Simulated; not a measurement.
# NH2 on the 1x1 (101) surface of anatase TiO2 (cut with top plane O), one in a 2x1 cell, started at the site 'top O'

Host crystal: anatase TiO2, with a band gap (PBE, scalar-relativistic without spin-orbit coupling).

The numbers are results of r2SCAN, at the PBE geometry and the start's symmetry (plane waves to 500 eV, PAW), not measurements.

Slab: 39 atoms, 9.4 Å thick at the start under the adsorbate (thin: gaps and levels are the slab's own); k 3x4x1, smearing 0.01 eV, dipole-corrected; single point; no symmetry held, on the structure that PBE left; spin-polarised, ending with about 0.4 μB a cell, a value that depends on the mesh; orders that need a larger cell were not tried, no spin-orbit, no U, no dispersion correction. The slab shows no gap over 0.04 eV on its mesh. The program's check for a lower electronic state was not made. It is one chosen start, not shown to be the lowest state of the adsorbate.

The adsorption energy against NH3(g) − ½ H2(g) at the same level is 2.90 eV and the change of the step from the bottom to the top vacuum level, against the clean slab is -1.43 eV. The height of the binding atom over the mean of the host atoms within 0.3 Å of the top one comes out as 1.436 Å and the nearest host atoms of the binding atom is O at 1.43 Å, Ti at 3.06 Å, Ti at 3.28 Å.

A negative adsorption energy means that the adsorbate is more stable on the surface than in its reference.
